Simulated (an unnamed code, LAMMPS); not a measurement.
Si lens of 109 atoms, radius 1.10 nm, coherent in Ge, 6x6x6 cubic cells at the host's lattice parameter. Cell 34.56 × 34.56 × 34.56 Å, Si109Ge1619, 1728 atoms. Prepared with Tersoff's 1989 multicomponent potential (SiCGe.tersoff) (LAMMPS): minimisation. The atoms were then shifted slightly from that minimum, and the PBE run is a single point with positions and cell held fixed, so bond lengths and angles describe this input geometry.

Basis: localised support functions (accuracy medium) on a full density matrix. k-points: zone centre alone; occupations: Fermi-Dirac, 0.010 eV; spin polarisation not allowed. Scalar-relativistic, no spin-orbit coupling.

Question: What is the computed energy, gap and bonding (PBE, support functions at accuracy medium on the grid of 370 eV run with the unnamed code)?

Answer: 
* **energy over the perfect crystal(s), per atom**: 4 meV/atom
* **electronic character of the cell**: no gap resolved at this smearing (PBE closes the gap of germanium, which is a semiconductor in reality)
* **coordination (neighbours within 2.996 Å)**: 100.0 % 4-fold
* **Ge-Ge bonds, mean ± spread**: 2.499 ± 0.005 Å
* **Ge-Si bonds, mean ± spread**: 2.464 ± 0.010 Å
* **Si-Si bonds, mean ± spread**: 2.421 ± 0.008 Å
* **bond angles, mean ± spread**: 109.5° ± 0.8°
* **pressure**: -0.59 GPa
